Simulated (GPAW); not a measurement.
## Input and output of a self-consistent single point for a (111) slab of Cd (cut from a parent of space group no. 194; 10 atoms in the cell) (GPAW)

Method of the run: PBE, GPAW PAW datasets PBE (gpaw-data 1.0.1) (plane waves; GPAW).

The input file:

```python
from ase import Atoms
from ase.units import GPa
from gpaw import GPAW

atoms = Atoms(['Cd', 'Cd', 'Cd', 'Cd', 'Cd', 'Cd', 'Cd', 'Cd', 'Cd', 'Cd'],
              cell=[[5.141130, 0.000000, 0.000000],
                    [-2.570565, 6.088991, 0.000000],
                    [0.000000, 0.000000, 16.455800]],
              scaled_positions=[[0.620868, 0.252154, 0.303844],
                                [0.522683, 0.722450, 0.347434],
                                [0.091164, 0.192746, 0.391023],
                                [0.992979, 0.663042, 0.434613],
                                [0.561460, 0.133338, 0.478202],
                                [0.463275, 0.603633, 0.521792],
                                [0.031756, 0.073929, 0.565387],
                                [0.933571, 0.544225, 0.608977],
                                [0.502052, 0.014521, 0.652566],
                                [0.403867, 0.484817, 0.696156]],
              pbc=True)

calc = GPAW(mode={'name': 'pw', 'ecut': 600},
            xc='PBE',
            kpts={'size': (4, 3, 1), 'gamma': True},
            occupations={'name': 'methfessel-paxton', 'width': 0.136, 'order': 0},
            nbands=-16,
            convergence={'forces': 0.001},
            symmetry={'symmorphic': False, 'tolerance': 0.0005},
            maxiter=100,
            txt='-')

atoms.calc = calc

energy = atoms.get_potential_energy()
print('Energy (eV):', round(energy, 6))
forces = atoms.get_forces()
print('Forces (eV/Ang):')
print(forces.round(5))
stress = atoms.get_stress()
print('Stress (GPa, Voigt):', (stress / GPa).round(4))
```

Output (repeated stretches shortened):

```
Input parameters:
  convergence: {forces: 0.001}
  kpts: {gamma: True,
         size: (4, 3, 1)}
  maxiter: 100
  mode: {ecut: 600,
         name: pw}
  nbands: -16
  occupations: {name: methfessel-paxton,
                order: 0,
                width: 0.136}
  symmetry: {symmorphic: False,
             tolerance: 0.0005}
  xc: PBE

species:
  Cd:
    name: Cadmium
    Z: 48.0
    valence: 12
    core: 36
    charge: 0.0
    file: Cd.PBE.gz

    # Using partial waves for Cd as LCAO basis

Reference energy: -1521731.183364  # eV

Spin-paired calculation

Convergence criteria:
 Maximum [total energy] change in last 3 cyles: 0.0005 eV / valence electron
 Maximum integral of absolute [dens]ity change: 0.0001 electrons / valence electron
 Maximum integral of absolute [eigenst]ate change: 4e-08 eV^2 / valence electron
 Maximum change in the atomic [forces] across last 2 cycles: 0.001 eV/Ang OR
Maximum error relative to the maximum force is below inf
 Maximum number of scf [iter]ations: 100

Symmetries present (total): 1
Symmetries with fractional translations: 0
12 k-points: 4 x 3 x 1 Monkhorst-Pack grid + [1/8,0.000000,0.000000]
7 k-points in the irreducible part of the Brillouin zone
       k-points in crystal coordinates                weights
   0:     0.00000000    0.00000000    0.00000000          1/12
   1:     0.00000000    0.33333333    0.00000000          2/12
   2:     0.25000000   -0.33333333    0.00000000          2/12
   3:     0.25000000    0.00000000    0.00000000          2/12
   4:     0.25000000    0.33333333    0.00000000          2/12
   5:     0.50000000    0.00000000    0.00000000          1/12
   6:     0.50000000    0.33333333    0.00000000          2/12

Wave functions: Plane wave expansion
  Cutoff energy: 600.000 eV
  Number of coefficients (min, max): 17158, 17240
  Pulay-stress correction: 0.000000 eV/Ang^3 (de/decut=0.000000)

Occupation numbers: Methfessel-Paxton:
  width: 0.1360  # eV
  order: 0

Eigensolver

Densities:
  Coarse grid: 30*40*96 grid
  Fine grid: 60*80*192 grid
  Total Charge: 0.000000

Density mixing:
  Method: separate
  Backend: pulay
  Linear mixing parameter: 0.05
  old densities: 5
  Damping of long wavelength oscillations: 50

Hamiltonian:
  XC and Coulomb potentials evaluated on a 60*80*192 grid
  External potential:
    NoExternalPotential

XC parameters: PBE with 2 nearest neighbor stencil

Number of atoms: 10
Number of atomic orbitals: 90
Number of bands in calculation: 76
Number of valence electrons: 120
Bands to converge: occupied

Density initialized from atomic densities
  76 bands from LCAO basis set

Atomic positions and initial magnetic moments

Positions:
   0 Cd     2.543785    1.535363    4.999996    ( 0.0000,  0.0000,  0.0000)
   1 Cd     0.830077    4.398992    5.717304    ( 0.0000,  0.0000,  0.0000)
   2 Cd    -0.026780    1.173629    6.434596    ( 0.0000,  0.0000,  0.0000)
   3 Cd     3.400642    4.037257    7.151905    ( 0.0000,  0.0000,  0.0000)
   4 Cd     2.543785    0.811894    7.869196    ( 0.0000,  0.0000,  0.0000)
   5 Cd     0.830079    3.675516    8.586505    ( 0.0000,  0.0000,  0.0000)
   6 Cd    -0.026778    0.450153    9.303895    ( 0.0000,  0.0000,  0.0000)
   7 Cd     3.400644    3.313781   10.021204    ( 0.0000,  0.0000,  0.0000)
   8 Cd     2.543787    0.088418   10.738496    ( 0.0000,  0.0000,  0.0000)
   9 Cd     0.830079    2.952046   11.455804    ( 0.0000,  0.0000,  0.0000)

Unit cell:
           periodic     x           y           z      points  spacing
  1. axis:    yes    5.141130    0.000000    0.000000    30     0.1579
  2. axis:    yes   -2.570565    6.088991    0.000000    40     0.1522
  3. axis:    yes    0.000000    0.000000   16.455800    96     0.1714

  Lengths:   5.141130   6.609358  16.455800
  Angles:   90.000000  90.000000 112.887818

Effective grid spacing dv^(1/3) = 0.1647

     iter     time        total  log10-change:
                         energy   eigst   dens  force
iter:   1 --:--:--    -7.172705
iter:   2 --:--:--    -7.144148   -1.86  -1.51
iter:   3 --:--:--    -7.103684   -1.42  -1.53
iter:   4 --:--:--    -7.022899   -3.24  -2.06
iter:   5 --:--:--    -6.918262   -2.92  -2.12
iter:   6 --:--:--    -6.911041   -3.97  -2.52
iter:   7 --:--:--    -6.893879c  -3.68  -2.61
iter:   8 --:--:--    -6.893137c  -4.47  -2.95
iter:   9 --:--:--    -6.892355c  -4.67  -3.06
iter:  10 --:--:--    -6.892316c  -4.65  -3.37
iter:  11 --:--:--    -6.892104c  -5.49  -3.53
iter:  12 --:--:--    -6.892081c  -5.87  -3.89
iter:  13 --:--:--    -6.892105c  -6.49  -3.96
iter:  14 --:--:--    -6.892126c  -6.76  -4.02c
iter:  15 --:--:--    -6.892128c  -6.80  -4.08c
iter:  16 --:--:--    -6.892127c  -7.23  -4.09c
iter:  17 --:--:--    -6.892107c  -6.48  -4.11c
iter:  18 --:--:--    -6.892107c  -7.52c -4.75c
iter:  19 --:--:--    -6.892110c  -7.86c -4.87c -2.95
iter:  20 --:--:--    -6.892110c  -8.46c -5.04c -3.00
iter:  21 --:--:--    -6.892108c  -8.73c -5.19c -3.10c

Converged after 21 iterations.

Dipole moment: (4.176859, -17.990852, -0.000002) |e|*Ang

Energy contributions relative to reference atoms: (reference = -1521731.183364)

Kinetic:        +53.072254
Potential:      -41.890018
External:        +0.000000
XC:             -19.098915
Entropy (-ST):   -0.029142
Local:           +1.039142
SIC:             +0.000000
--------------------------
Free energy:     -6.906679
Extrapolated:    -6.892108

Showing only first 2 kpts
 Kpt  Band  Eigenvalues  Occupancy
  0    58      0.43056    2.00000
  0    59      0.55686    1.99953
  0    60      1.49588    0.00000
  0    61      1.58543    0.00000

  1    58      0.56901    1.99924
  1    59      1.48930    0.00000
  1    60      1.73583    0.00000
  1    61      1.94440    0.00000

Fermi level: 0.89297

No gap
No difference between direct/indirect transitions
Energy (eV): -6.892108

Forces in eV/Ang:
  0 Cd   -0.05260    0.05347   -0.04706
  1 Cd    0.10298    0.10054   -0.18828
  2 Cd   -0.07746    0.06180   -0.31293
  3 Cd    0.05570    0.03117   -0.35285
  4 Cd   -0.14391    0.02818    0.10099
  5 Cd    0.14388   -0.02827   -0.10057
  6 Cd   -0.05572   -0.03117    0.35287
  7 Cd    0.07743   -0.06181    0.31290
  8 Cd   -0.10298   -0.10053    0.18817
  9 Cd    0.05260   -0.05344    0.04695

Stress tensor:
    -0.002539     0.001141    -0.000159
     0.001141     0.006550     0.002259
    -0.000159     0.002259    -0.005896
Stress (GPa, Voigt): [-0.4068  1.0495 -0.9446  0.3619 -0.0254  0.1827]
```

The run converged in 21 iterations. GPAW prints stress with tension positive.

The starting cell comes from a database of computed structures (which also holds hypothetical and non-ambient phases and stackings), without a prior relaxation at this level. The slab is cut from that crystal, and its faces are unrelaxed. Its lattice was rescaled in the plane by a random factor within 2.5 % of one.

Cost on one core of a shared machine: roughly 3 min.
